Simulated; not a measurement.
## GaP, alloy series

The reference is GaP in the zinc blende structure (space group F-43m, No. 216).

Space group F-43m (No. 216); a = 5.506 Å, b = 5.506 Å, c = 5.506 Å, α = 90.00°, β = 90.00°, γ = 90.00°

```json
[
 {"atom": "P", "site": "4c", "symmetry": "-43m", "x": "0.2500", "y": "0.2500", "z": "0.2500"},
 {"atom": "Ga", "site": "4a", "symmetry": "-43m", "x": "0.0000", "y": "0.0000", "z": "0.0000"}
]
```
(The calculation used a cell of 2 atoms; values per cell refer to that cell.)

The other end (x = 1) is GaAs in the zinc blende structure (space group F-43m, No. 216): 23.71 Å³/atom, gap 0.16 eV.

As replaces a fraction x of P; each row is one arrangement (x, atoms in the cell, starting space group or random), fully relaxed.

Computed with PBE, PAW, 420 eV (spin-orbit coupling left out).

For the base:

```
Quantity   Result
--------  -------
Band gap  1.58 eV
```

**Question.** The aim is a band gap between 0.82 eV and 0.89 eV. Which of these changes reaches it?
A. x(As) = 0.333, 6 atoms, I-4m2
B. x(As) = 0.75, 8 atoms, Pmm2
C. x(As) = 0.333, 6 atoms, P3m1
D. x(As) = 0.5, 8 atoms, I-42d

**Answer.** D, x(As) = 0.5, 8 atoms, I-42d. It gives 0.85 eV; x(As) = 0.75, 8 atoms, Pmm2 gives 0.47 eV; x(As) = 0.333, 6 atoms, P3m1 gives 0.94 eV; x(As) = 0.333, 6 atoms, I-4m2 gives 1.04 eV. Changes not listed may reach it too

These are small ordered cells, not random alloys; other orderings at the same x differ. Stability against distortions was not tested. The zero or small gap of GaAs can change with the level of theory.
